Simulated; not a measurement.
Band offset of GaN/Al0.125Ga0.875N (0001) on GaN by the potential line-up, from a (0001) superlattice of 6 layers of GaN and 6 of Al0.125Ga0.875N (both in the wurtzite type), in-plane lattice that of GaN; the cell holds Ga45N48Al3 (the alloy is one fixed pattern in a 16-atom cell, repeated, and so ordered). Offsets are the edge of Al0.125Ga0.875N less that of GaN.

Methods: PBE (plane waves to 420 eV, PAW); HSE06 (plane waves to 420 eV, PAW). Geometries and values that name no level are of the first. Scalar-relativistic, without spin–orbit coupling; PBE gaps are too small against experiment. Its k-point mesh 4×4×1, Fermi–Dirac width 0.01 eV. HSE06 ran on meshes of its own (9×9×4, 3×3×3); its edges and gaps are taken over the mesh and over extra points off it, mostly where PBE has its edges.

```json
[
 {"quantity (eV)": "valence edge over the bulk's mean potential (HSE06)", "GaN": "3.311", "Al0.125Ga0.875N": "3.176"},
 {"quantity (eV)": "conduction edge over the same (HSE06)", "GaN": "6.247", "Al0.125Ga0.875N": "6.378"}
]
```

In the superlattice the mean electrostatic potential energy in Al0.125Ga0.875N lies +0.048 eV against that in GaN (PBE). Wurtzite layers are polar along (0001), so internal fields can tilt the bands within each layer and the two interfaces of the cell are unlike; offsets from layer means leave this tilt out.

**Question.** Work out the offsets and the type of alignment.

**Answer.** Valence: 3.176 − (3.311) + (+0.048) = -0.087 eV. Conduction: 6.378 − (6.247) + (+0.048) = +0.179 eV. The junction is type I (straddling).
